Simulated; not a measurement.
Consider SnS₂ in the CdI2 type structure (space group P-3m1, No. 164; a = 3.6694 Å, c = 5.8062 Å; layered, stacked along the Cartesian z axis). Axes: x lies along a and z along c of the hexagonal cell.

Perturbation: uniaxial stress, 0.5 GPa compression along x, with the cell and atoms free to relax against it.

Levels (PAW): PBE-D3(BJ) (420 eV, scalar-relativistic without spin-orbit coupling); r2SCAN (500 eV, no SOC).

The geometry is relaxed with PBE-D3(BJ).

| Quantity | Value |
|---|---|
| PBE-D3(BJ) width of the top valence band | 1.56 eV |
| PBE-D3(BJ) gap character | indirect, Γ–C (13 % along) → k = (-1/2, 0, 1/3) in the run's primitive reciprocal basis |
| PBE-D3(BJ) band gap | 1.28 eV |

With r2SCAN at the same geometry, the width of the top valence band increases by 0.04 eV, from 1.56 eV to 1.60 eV; the gap character remains indirect, Γ–C (13 % along) → k = (-1/2, 0, 1/3) in the run's primitive reciprocal basis; the band gap grows by 0.31 eV (1.28 eV → 1.59 eV).

Single points use the geometry relaxed with PBE-D3(BJ). Load acts through the strain it causes; cell and atoms are relaxed under it. Stability under load was not tested beyond the relaxation. Labels are those of the standard path for the cell's own space group.
